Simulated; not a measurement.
P under a change: isotropic strain −3.81 %

The reference is black phosphorus, P (space group Cmce, No. 64; a = 3.351 Å, b = 9.888 Å, c = 3.819 Å; layered, stacked along the Cartesian y axis; relaxed with 0.1 eV smearing).

Modification: the cell is scaled by 0.9619 in all directions; the atoms relax in the strained cell.

Level of theory: PBEsol-D3(BJ), PAW, cutoff 420 eV, no spin-orbit coupling, earlier PAW set. k-mesh 18×18×15 (Γ-centred); smearing 0.1 eV (Fermi–Dirac).

```csv
quantity,base,changed,shift
volume per atom,15.82 Å³,14.08 Å³,-1.74 Å³
space group,Cmce (No. 64),Cmce (No. 64),–
shortest interatomic distance,2.235 Å,2.217 Å,-0.018 Å
energy relative to the base (free energy F),0 meV/atom,+38 meV/atom,+38 meV/atom
"pressure (mean of the normal stresses, compression positive)",0.0 GPa,7.5 GPa,+7.5 GPa
band gap,zero,zero,–
largest internal atomic displacement,–,0.067 Å,–
```

Real black phosphorus is a narrow-gap semiconductor at ambient pressure. The zero gap of the base belongs to the cell relaxed at this level, which is much too short along c.

Stability against distortions was not tested.
